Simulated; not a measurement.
We look at the strain energy of SnO, cell A over cell B. The value is E(A) − E(B), in meV per atom.

A: SnO (P4/nmm), 4 atoms in the cell, strained: lattice held at the given values; metallic (partly filled levels) with PBE, k-point mesh 8×8×6 on the run's own vectors.
```
CELL_PARAMETERS angstrom
      3.80000     0.00000     0.00000
      0.00000     3.80000     0.00000
      0.00000     0.00000     4.78000
ATOMIC_POSITIONS crystal
  Sn 0.00000 0.50000 0.24486
  Sn 0.50000 0.00000 0.75514
  O  0.50000 0.50000 0.00000
  O  0.00000 0.00000 0.00000
```

B: SnO (P4/nmm), 4 atoms in the cell, strained: lattice held at the given values; metallic (partly filled levels) with PBE, k-point mesh 8×8×6 on the run's own vectors.
```xyz
4
Lattice="3.8000 0.0000 0.0000 0.0000 3.8000 0.0000 0.0000 0.0000 4.8400" Properties=species:S:1:pos:R:3 pbc="T T T"
Sn     0.0000     1.9000     1.1729
Sn     1.9000     0.0000     3.6671
O      1.9000     1.9000     0.0000
O      0.0000     0.0000     0.0000
```

Plane-wave PAW calculations with the program, its PAW set soft_1, cutoff 420 eV, 500 eV for r2SCAN. The structures are at rest with PBE+D3(BJ), within the held lattices; other levels are single points on them. HSE06 runs on coarser k-point meshes, mended by the PBE difference between the two meshes. Neutral cells; Fermi-Dirac smearing of at most 0.05 eV in the solids, energies taken to zero width. The lattices are those relaxed with PBE+D3(BJ) or held as stated, so at other levels the solids can be strained, which adds to the spread. A dispersion term (D3(BJ), or D4 for r2SCAN) was computed beside these levels and is taken off wherever the name lacks it. No zero-point or thermal terms. The runs are scalar-relativistic, without spin-orbit coupling.

Problem. Predict the value from HSE06.

Solution. 2 meV/atom for A less B, too close to call.

Problem. How does the value move with the functional?

Solution. 
| Method | value (meV/atom) | less HSE06 |
|---|---|---|
| PBE | 3 | 1 |
| PBE+D3(BJ) | 0 | -2 |
| r2SCAN | 1 | -1 |
| r2SCAN+D4 | 0 | -2 |

The levels span only 3 meV/atom, too little to tell them apart.
